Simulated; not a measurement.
The parent structure is CsPbBr3 in the cubic perovskite structure (space group Pm-3m, No. 221; a = 6.003 Å). Axes: x, y, z lie along the cube axes.

Level of theory: PBE/PAW, no spin-orbit coupling.

For the base:

| Property | Result |
|---|---|
| Band gap | 1.78 eV |

It is then changed as follows: tensile biaxial strain of 2.40 % in the plane normal to [001], as in epitaxy on a mismatched substrate; the out-of-plane cell vector and the atoms relax.

Q: Predict the new out-of-plane strain, in-plane stress and band gap.

A: The out-of-plane strain amounts to -0.71 %; the mean in-plane stress (compression positive) comes out as -1.0 GPa; the band gap goes up by 0.06 eV to 1.84 eV.

Spin-orbit coupling, missing from the scalar runs, can matter with Pb. Whether these cells are dynamically stable was not tested. Many cubic perovskites are stable only at high temperature; tilts and polar distortions were not tested. This is not the structure that CsPbBr3 has at room temperature and ambient pressure.
